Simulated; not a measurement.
The structure below was relaxed with PBE, no SOC, earlier PAW set.

```xyz
6
Lattice="0.0000 3.7670 4.5598 2.0923 0.0000 4.5598 2.0923 3.7670 0.0000" Properties=species:S:1:pos:R:3 pbc="T T T"
Si     2.0923     5.0248     4.5598
Si     2.0923     2.5093     4.5598
Si     3.1384     4.3928     6.8397
Si     3.1384     6.9083     6.8397
Co     0.0000     0.0000     0.0000
Co     1.0461     1.8835     2.2799
```

Problem. Find the space group and the Wyckoff positions.

Solution. Space group Fddd, origin choice 1 (No. 70); a = 4.185 Å, b = 7.534 Å, c = 9.120 Å, α = β = γ = 90.00°

```csv
atom,site,symmetry,x,y,z
Si,16f,.2.,0.0000,0.3331,0.0000
Co,8a,222,0.0000,0.0000,0.0000
```

Problem. Describe the coordination.

Solution. The crystal has 24 atoms in its conventional cell. Lattice parameters: a = 4.1846 Å, b = 7.5341 Å, c = 9.1197 Å, α = β = γ = 90.00°. Si is coordinated by 5 Si at 2.438–2.587 Å and 5 Co at 2.441–2.585 Å. Co is surrounded by 10 Si at 2.441–2.585 Å. (Neighbours: up to the widest gap in distance over summed covalent radii, below 1.35, at either atom; cation-cation and far metal-metal contacts left out.)

Stability against distortions was not tested. Starting moments died away, wholly or in part, for Ti → Co; another magnetic solution may exist. All final runs are without spin polarisation. The cell was made from TiSi2 by this change: Ti → Co; the result is a hypothetical phase, not in the database extracts checked.
